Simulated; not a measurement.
rock-salt NaCl, cell Na32Cl32, at 100 K and a fixed volume of 23.12 Å³/atom (total pressure 0.3 GPa in the classical run, on this k-sampling). Computed with PBE (plane waves, PAW). k-points: Γ only. The nuclei were sampled twice by Langevin dynamics: as classical particles (3.4 ps), and as quantum particles by path-integral MD with a ring of 6 beads (1.1 ps). The classical run's thermal shifts were scaled from its mean of 105 K to the target. k_BT = 8.6 meV.

Problem. Are classical nuclei good enough here for the energy, the pressure and the atoms' spread?

Solution. The quantum kinetic energy is 1.33 times 3k_BT/2; the total energy differs by +9 meV/atom (statistical error below 1 meV/atom) and the pressure by +0.11 ± 0.01 GPa. U_iso of Cl goes from 0.0050 Å² to 0.0062 Å²; U_iso of Na goes from 0.0064 Å² to 0.0078 Å². Classical nuclei err noticeably.
